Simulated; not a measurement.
```
CELL_PARAMETERS angstrom
     -0.01984     9.13325     9.13416
      9.13936    -0.01925     9.13357
      9.13940     9.13271    -0.01930
ATOMIC_POSITIONS crystal
  In 0.00045 0.99942 0.99932
  In 0.00231 0.99464 0.33375
  In 0.00044 0.00221 0.66678
  In 0.00421 0.33386 0.99522
  In 0.00260 0.33565 0.33289
  Al 0.00211 0.33575 0.66418
  In 0.00259 0.66412 0.00241
  Al 0.00218 0.66419 0.33562
  In 0.00414 0.66240 0.66234
  In 0.33400 0.00150 0.99978
  In 0.33342 0.99926 0.33123
  In 0.33118 0.00395 0.66669
  Al 0.33312 0.33351 0.99713
  In 0.32941 0.33749 0.33502
  Al 0.33076 0.33558 0.66658
  In 0.33161 0.66409 0.00399
  Al 0.33121 0.66411 0.33553
  In 0.33346 0.66228 0.66661
  In 0.66383 0.00221 0.00024
  In 0.66902 0.99706 0.33380
  In 0.66372 0.00236 0.66654
  In 0.66620 0.33409 0.99728
  In 0.66158 0.33595 0.33548
  In 0.66356 0.33402 0.66929
  In 0.66383 0.66649 0.00261
  In 0.66607 0.66703 0.33358
  In 0.67077 0.66470 0.66452
  As 0.08369 0.08311 0.08323
  As 0.08304 0.08371 0.41633
  As 0.07888 0.09754 0.74564
  As 0.09662 0.41185 0.07920
  As 0.07503 0.42555 0.42532
  As 0.09218 0.40798 0.74105
  As 0.07903 0.74555 0.09743
  As 0.09233 0.74070 0.40799
  As 0.08260 0.75009 0.75032
  As 0.41200 0.09684 0.07903
  As 0.41703 0.08383 0.41578
  As 0.41167 0.09744 0.74582
  As 0.41225 0.41145 0.07914
  As 0.40746 0.42530 0.42605
  As 0.40777 0.40784 0.75817
  As 0.41148 0.74599 0.09700
  As 0.41197 0.74534 0.41242
  As 0.41687 0.75003 0.75002
  As 0.75012 0.08345 0.08337
  As 0.75050 0.08397 0.41629
  As 0.74982 0.08367 0.75019
  As 0.75077 0.41595 0.08342
  As 0.75033 0.41663 0.41747
  As 0.76378 0.41232 0.74514
  As 0.75042 0.75060 0.08319
  As 0.76401 0.74500 0.41218
  As 0.75057 0.75031 0.75043
```

The mixing enthalpy is taken against the end members in the zinc blende type, relaxed in the same cell and mesh.

Computed with PBE (plane waves to 420 eV, PAW). Scalar-relativistic, without spin–orbit coupling; PBE gaps are too small against experiment. Its k-point mesh 2×2×2 shifted by 0.5, 0.5, 0.5, Fermi–Dirac width 0.01 eV.

Task: Give the composition and order of this alloy cell, and its volume, bond lengths, mixing enthalpy and gap.

Result: A 54-atom cell of (Al,In)As started in the zinc blende structure, site fractions Al 0.185, In 0.815, short-range order -0.02 among the nearest mixed sites of the first mixed sublattice (0 is random, a negative value favours unlike neighbours), space group P1 at the end.
- volume per atom = 28.33 Å³
- As–In bonds (within 1.22 times the sum of covalent radii) = 2.669 Å on average, from 2.641 to 2.709 (88)
- Al–As bonds (within 1.22 times the sum of covalent radii) = 2.522 Å on average, from 2.500 to 2.544 (20)
- mixing enthalpy per site of the mixed sublattice = 21 meV
- departure of the mean lattice parameter from Vegard's line = under 0.15 %, inside the noise of the relaxations
- PBE gap over the mesh and listed points off it = closed or nearly so
